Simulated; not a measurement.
# GeTe, response to strain

The reference is GeTe (space group R3m, No. 160).

```yaml
crystal:
  lattice:
    - [2.11331, 1.22012, 3.63992]
    - [-2.11331, 1.22012, 3.63992]
    - [0.00000, -2.44024, 3.63992]
  atoms:
    - { symbol: Ge, position: [0.23423, 0.23423, 0.23423] }
    - { symbol: Te, position: [0.76577, 0.76577, 0.76577] }
```

Cartesian axes are those of the cell as printed.

Strains are applied to the cell and any free atomic positions relax; under biaxial strain the out-of-plane vector relaxes too; under stress the whole cell relaxes.

Levels (PAW): PBE (420 eV, no spin-orbit coupling); r2SCAN (500 eV, no SOC).

The base cell above is that of PBE; each level relaxes its own structures.

Notes on the quantities. energy relative to the base: free energy F.

| case | energy relative to the base, PBE | energy relative to the base, r2SCAN |
|---|---|---|
| biaxial strain −3.17 %, plane normal [001], relaxed out of plane | +16 meV/atom | +16 meV/atom |
| biaxial strain −0.41 %, plane normal [001], relaxed out of plane | +0.3 meV/atom | +0.3 meV/atom |
| biaxial strain +3.49 %, plane normal [001], relaxed out of plane | +17 meV/atom | +18 meV/atom |
| isotropic strain −5.25 % | +95 meV/atom | +95 meV/atom |
| isotropic strain −1.34 % | +5.3 meV/atom | +5.4 meV/atom |
| uniaxial strain ε_xx = −2.08 % | +3.5 meV/atom | +3.7 meV/atom |
| uniaxial strain ε_yy = +1.34 % | +1.3 meV/atom | +1.4 meV/atom |
| uniaxial strain ε_yy = +1.44 % | +1.5 meV/atom | +1.6 meV/atom |
| uniaxial strain ε_zz = +1.99 % | +1.2 meV/atom | +1.0 meV/atom |
| uniaxial stress, 0.5 GPa compression along z | +0.7 meV/atom | +0.7 meV/atom |
| tensor shear ε_xz = +1.65 % | +2.4 meV/atom | +2.6 meV/atom |

The two levels differ by at most about 1.1 meV/atom. They put the cases in the same order.

A case with no gap was solved on a k-mesh chosen for an insulator, which is coarse for it. Stability under load was not tested beyond the relaxation. All final runs are without spin polarisation. No dispersion term is included.
